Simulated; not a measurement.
## HgS, element substitutions

Consider HgS (space group P3_221, No. 154; a = 4.4649 Å, c = 9.7582 Å).

Each row replaces one element on all its sites; cell and atoms are relaxed.

Calculations: PBE, no SOC.

For the base:

| Item | Value |
|---|---|
| Volume per atom | 28.08 Å³ |

### Question
The aim is a volume per atom between 18.43 Å³ and 20.40 Å³. Which of these changes reaches it?
(A) Hg → Tl
(B) Hg → Au
(C) S → Se

### Answer
B, Hg → Au. It gives 19.52 Å³; Hg → Tl gives 25.12 Å³, having relaxed into the rock-salt structure (Fm-3m); S → Se gives 30.02 Å³. Changes not listed may reach it too

Swap products start from the parent's structure and symmetry; they can be hypothetical, and stability was not tested. Run without spin polarisation: AuS (odd electron count) and TlS (odd electron count).
